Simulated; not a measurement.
Start from AlP in the zinc blende structure (space group F-43m, No. 216; a = 5.5073 Å). Axes: x, y, z lie along the cube axes.

Computed with PBE, scalar-relativistic without spin-orbit coupling, earlier PAW set.

For the base:

- Shortest interatomic distance = 2.385 Å

Perturbation: strain tensor (xx, yy, zz, yz, xz, xy) = (+0.90, −1.13, −1.12, −1.46, +0.81, +0.42) %; the atoms relax in the strained cell.

**Question.** Estimate the effect on the stress, shortest interatomic distance and energy relative to the base.

**Answer.** The stress (xx, yy, zz, yz, xz, xy; compression positive) amounts to (0.23, 1.62, 1.62, 1.83, -0.97, -0.49) GPa; the shortest interatomic distance falls by 0.027 Å, from 2.385 Å to 2.358 Å; the energy goes up by 7.0 meV/atom.

Whether these cells are dynamically stable was not tested.
